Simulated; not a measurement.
Cost and result by functional for the adsorption energy of Cl on the 1x1 (0001) surface of hexagonal WC (cut with top plane W), one in a 2x2 cell, started at the site 'bridge W-W (span 2.9 Å)', in the program (plane waves, PAW). Single points on the PBE structure, on one kind of machine; costs are rough ratios of the slab run's core time (references not counted) to the cheapest single point. r2SCAN's cost holds its higher cutoff (500 against 420 eV). Differences are taken against r2SCAN for comparison alone: no measured value is at hand, so the table doesn't rank accuracy.

Set-up: 29 atoms, 8.4 Å thick at the start under the adsorbate (thin: gaps and levels are the slab's own); mesh 6x6x1; 0.1 eV smearing; dipole correction on; 12 atoms held, the rest relaxed; start symmetry kept, larger cells not searched; no spin, no spin-orbit, no U, no dispersion correction. At the end it is bonded to 3 W. In PBE it is, or lies within 0.03 eV of, the lowest of the starts that converged. These notes are the PBE run's. Adsorption energies are against ½ Cl2(g). A negative adsorption energy means that the adsorbate is more stable on the surface than in its reference.

```csv
functional,relative cost,adsorption energy (eV),less r2SCAN (eV)
RPBE,1,-2.53,0.67
r2SCAN,2,-3.20,0.00
PBE (the relaxed run's value),–,-2.83,0.37
```

The values span 0.67 eV, while the single points' costs differ by a factor of roughly 2. Differences are of unrounded values.

The program is an electronic-structure code.
